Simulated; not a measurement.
A periodic model of amorphous Si34O77 on silicon (111): The first 72 atoms are the crystal; the cell repeats, so the film has two interfaces. The lateral cell is the crystal's; the film's thickness and make-up were set by hand, and it can trade atoms with the crystal's faces. Here a few of the film's oxygens also sit deep inside the crystal, bridging silicon atoms, so the crystal's inner slices are not those of clean silicon.

The film was packed at random, melted and quenched by ab initio MD while the crystal's atoms were held, annealed with the faces free, and all was then relaxed with DFT. The hot cell started wider than the set density and was brought back towards it in steps. It is a model cell: composition and starting density were chosen by hand. No dispersion term was used.

```
CELL_PARAMETERS angstrom
     11.60360     0.00000     0.00000
      0.00000    13.39870     0.00000
      0.00000     0.00000    19.74473
ATOMIC_POSITIONS crystal
  Si 0.12132 0.09783 0.00562
  Si 0.99666 0.33936 0.01080
  Si 0.17218 0.58616 0.98984
  Si 0.99945 0.83927 0.00555
  Si 0.48694 0.08092 0.01965
  Si 0.31986 0.32920 0.01500
  Si 0.49499 0.57567 0.02067
  Si 0.36002 0.83559 0.01303
  Si 0.79422 0.07330 0.01053
  Si 0.66917 0.32586 0.01914
  Si 0.81883 0.58210 0.01534
  Si 0.67284 0.83037 0.02996
  Si 0.96519 0.00353 0.04287
  Si 0.15278 0.25261 0.05682
  Si 0.99599 0.50713 0.04693
  Si 0.17402 0.75596 0.03321
  Si 0.34385 0.98832 0.06773
  Si 0.49224 0.25007 0.05179
  Si 0.31929 0.49653 0.05125
  Si 0.50743 0.74037 0.06159
  Si 0.64496 0.99551 0.06807
  Si 0.83269 0.24182 0.05059
  Si 0.66055 0.49297 0.05852
  Si 0.84020 0.74680 0.05906
  Si 0.99087 0.02422 0.15939
  Si 0.15387 0.24704 0.17572
  Si 0.98463 0.49637 0.16710
  Si 0.16376 0.75223 0.15454
  Si 0.35737 0.99466 0.18674
  Si 0.48630 0.25000 0.17365
  Si 0.31904 0.49724 0.17045
  Si 0.49894 0.74588 0.18074
  Si 0.66092 0.00233 0.18474
  Si 0.82205 0.25341 0.17144
  Si 0.65180 0.49195 0.17862
  Si 0.81983 0.74017 0.18018
  Si 0.98069 0.17449 0.21661
  Si 0.15237 0.41562 0.21076
  Si 0.99996 0.66578 0.19937
  Si 0.18948 0.90928 0.20859
  Si 0.32278 0.16515 0.21579
  Si 0.48098 0.41512 0.21670
  Si 0.32223 0.66637 0.20344
  Si 0.51062 0.90573 0.23263
  Si 0.65682 0.17227 0.21429
  Si 0.82033 0.41594 0.21817
  Si 0.65825 0.65371 0.22272
  Si 0.80737 0.90330 0.22734
  Si 0.97404 0.15815 0.33540
  Si 0.14469 0.41562 0.33022
  Si 0.97438 0.68817 0.35591
  Si 0.15148 0.91995 0.32527
  Si 0.31078 0.17668 0.33427
  Si 0.47336 0.42075 0.33772
  Si 0.32009 0.66672 0.32110
  Si 0.48623 0.88956 0.35418
  Si 0.65223 0.17888 0.33234
  Si 0.81625 0.41134 0.34229
  Si 0.66137 0.65306 0.34516
  Si 0.79199 0.92728 0.34605
  Si 0.14875 0.08646 0.37142
  Si 0.98603 0.32358 0.37137
  Si 0.17821 0.57506 0.37543
  Si 0.97371 0.86333 0.36701
  Si 0.48253 0.11776 0.38002
  Si 0.30762 0.33836 0.38237
  Si 0.47966 0.59060 0.37438
  Si 0.30270 0.82241 0.37373
  Si 0.80332 0.09443 0.39102
  Si 0.63727 0.33833 0.37956
  Si 0.82985 0.57402 0.38744
  Si 0.65756 0.81305 0.39169
  Si 0.93857 0.84690 0.84455
  Si 0.73910 0.88693 0.52399
  Si 0.38153 0.59596 0.88974
  Si 0.10531 0.21032 0.63462
  Si 0.79045 0.52916 0.85855
  Si 0.63220 0.34860 0.87287
  Si 0.99991 0.89186 0.52433
  Si 0.12360 0.54289 0.74023
  Si 0.29975 0.72049 0.78160
  Si 0.35065 0.54775 0.49642
  Si 0.34779 0.37903 0.50277
  Si 0.91042 0.51276 0.53950
  Si 0.79373 0.16175 0.51351
  Si 0.79025 0.05830 0.66081
  Si 0.71485 0.74638 0.67613
  Si 0.24031 0.84827 0.52791
  Si 0.71548 0.93501 0.89505
  Si 0.46231 0.96293 0.89028
  Si 0.99758 0.90568 0.69640
  Si 0.18052 0.49517 0.58584
  Si 0.10628 0.11991 0.84178
  Si 0.69966 0.53217 0.62362
  Si 0.49461 0.24228 0.76372
  Si 0.61056 0.90370 0.66800
  Si 0.38232 0.37288 0.87284
  Si 0.93291 0.29135 0.52204
  Si 0.26479 0.93946 0.78754
  Si 0.35476 0.84966 0.66397
  Si 0.10660 0.30936 0.76150
  Si 0.56362 0.26458 0.48282
  Si 0.15769 0.05698 0.53082
  Si 0.93792 0.17222 0.74361
  Si 0.03718 0.44495 0.88153
  Si 0.89506 0.66250 0.76365
  O  0.81273 0.09612 0.58382
  O  0.20559 0.62858 0.77061
  O  0.23573 0.38647 0.55934
  O  0.70711 0.30788 0.93636
  O  0.17568 0.02845 0.80639
  O  0.80936 0.15050 0.71535
  O  0.23767 0.82252 0.81126
  O  0.78964 0.58533 0.93110
  O  0.11485 0.11143 0.92241
  O  0.46748 0.06610 0.93549
  O  0.59143 0.94984 0.85813
  O  0.47675 0.90642 0.65067
  O  0.46769 0.32400 0.53054
  O  0.84842 0.73347 0.70112
  O  0.15656 0.23028 0.81654
  O  0.99342 0.58513 0.73572
  O  0.11448 0.43094 0.79447
  O  0.87574 0.84801 0.54560
  O  0.65601 0.64038 0.65819
  O  0.00487 0.90808 0.44315
  O  0.01712 0.27200 0.58721
  O  0.03465 0.00441 0.55300
  O  0.07755 0.64955 0.40652
  O  0.61206 0.27102 0.80998
  O  0.68817 0.83067 0.61162
  O  0.48716 0.16907 0.45625
  O  0.34956 0.48772 0.85441
  O  0.27607 0.93288 0.70433
  O  0.68549 0.79474 0.47422
  O  0.19001 0.14275 0.58755
  O  0.14892 0.10534 0.45566
  O  0.01187 0.31262 0.45477
  O  0.36344 0.74997 0.71095
  O  0.27481 0.63612 0.93444
  O  0.94316 0.93284 0.20833
  O  0.75939 0.04004 0.93040
  O  0.87416 0.96736 0.68362
  O  0.86557 0.56593 0.46997
  O  0.91404 0.47176 0.84994
  O  0.94435 0.72746 0.82604
  O  0.49831 0.58772 0.93548
  O  0.99156 0.85545 0.92056
  O  0.28750 0.80286 0.45725
  O  0.80993 0.89551 0.84059
  O  0.16787 0.29041 0.68799
  O  0.29741 0.32536 0.93001
  O  0.38897 0.30766 0.80262
  O  0.00638 0.89816 0.78094
  O  0.65832 0.01645 0.67124
  O  0.97137 0.11647 0.81467
  O  0.64207 0.82102 0.72764
  O  0.66973 0.21972 0.52819
  O  0.50883 0.37328 0.90820
  O  0.12998 0.99992 0.16097
  O  0.10623 0.81613 0.54250
  O  0.31401 0.80750 0.59152
  O  0.22741 0.02315 0.02430
  O  0.02637 0.34196 0.92402
  O  0.23901 0.54229 0.44657
  O  0.69608 0.84260 0.94730
  O  0.40165 0.67677 0.82914
  O  0.68736 0.45125 0.84410
  O  0.78312 0.60334 0.79272
  O  0.38498 0.97524 0.82207
  O  0.03370 0.66406 0.28127
  O  0.03191 0.13561 0.68536
  O  0.25596 0.97030 0.52879
  O  0.96633 0.29265 0.75408
  O  0.28139 0.57971 0.56825
  O  0.41045 0.86996 0.93534
  O  0.05025 0.51757 0.55545
  O  0.83405 0.56433 0.60068
  O  0.48999 0.99786 0.39482
  O  0.45566 0.60983 0.45960
  O  0.86615 0.39652 0.53810
  O  0.16619 0.49654 0.66959
  O  0.10424 0.53361 0.91722
```

The numbers are results of PBE, scalar-relativistic without spin-orbit coupling (plane waves to 420 eV, PAW), not measurements. Sampling: a 2×2×1 Γ-centred mesh; Fermi-Dirac width 0.05 eV; no spin polarisation. On the 2D mesh stress components reach 2.3 GPa and force components 0.18 eV/Å. The crystal spans z = 19.5 to 7.7 Å across the cell's face (c = 19.7 Å).

The quench (nominally 470 K/ps over its main leg) was far faster than any real one, so the model tends to hold more defects than a real film. A cell of this size samples the disorder only roughly.

log10 of the states by slice (weights in the atoms' Voronoi cells, binned by the atoms' height, so slices without atoms are blank; states per eV and 1 Å slice, plus 0.01; Gaussian width 0.15 eV), x = z in Å, y = E - EF in eV:

```
|88088488567556555565|
|88098488567556555575|
|88098488567545444465|
|88088488567546554464|
|88088488467547665564|
|88088488466556576564|
|88088388466475476564|
|88088388466475354564|
|87088378466343233464|
|76087377355221112253|
|55066255233100000131|
|22033022000000000000|
|00000000000000000000|
|33022011000000000011|
|66045034023000000144|
|76065266356332101144|
|77076377457343101254|
|87077478456322112264|
|88088488566415232364|
|88088488577527454364|
|88088488576546354474|
|88098488576575276474|
|88098488566575275474|
|88098488576543144474|
|88088488676522124474|
|88088488676633245574|
|77088488677735467684|
|77088478778857678794|
|87088478788968879794|
|87087578789968889794|
|87087578789969889794|
|87087678798879889794|
|87088678798879889794|
|87088678798979889794|
|87087678798979889794|
|87087678788879889794|
|87087578788879889794|
```
Scale: ten equal steps from -2.000 (start of '0') to 1.289 (end of '9'), in the order '0123456789'; x runs from 0.494 to 19.3, y from -6.00 (bottom) to 3.00 (top).

The film has filled gap states; no band offsets are read from this model.
